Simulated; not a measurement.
We consider ErPt3 (Pm-3m, No. 221), described by PBEsol (PAW).

Settings: plane-wave cutoff 520 eV, 14×14×14 k mesh, Fermi–Dirac smearing 0.05 eV, spin-polarised with parallel moments, scalar-relativistic PAW data made under PBE.

Cell (relaxed at this level):

```yaml
crystal:
  lattice:
    - [4.04667, 0.00000, 0.00000]
    - [0.00000, 4.04667, 0.00000]
    - [0.00000, 0.00000, 4.04667]
  atoms:
    - { symbol: Er, position: [0.00000, 0.00000, 0.00000] }
    - { symbol: Pt, position: [0.00000, 0.50000, 0.50000] }
    - { symbol: Pt, position: [0.50000, 0.00000, 0.50000] }
    - { symbol: Pt, position: [0.50000, 0.50000, 0.00000] }
```

### Question
Estimate the bulk modulus B0 that the calculation returns.

### Answer

- bulk modulus B0 = 197 GPa

The run finds no gap.

Note: the magnetic order was assumed, not searched for or taken from measurement; the bulk modulus is −V dP/dV from two relaxed cells at ±2 % in volume; the 4f shell is treated without U or exact exchange, so its levels and filling can be wrong.

The run started spin-polarised and ended ferromagnetic, with 3.05 μB per cell, mostly on Er.

Spin–orbit coupling is not included.

The computed numbers hold no vibrational or temperature effects.

The result took around 3 core-minutes (rough).

The program is an electronic-structure code.
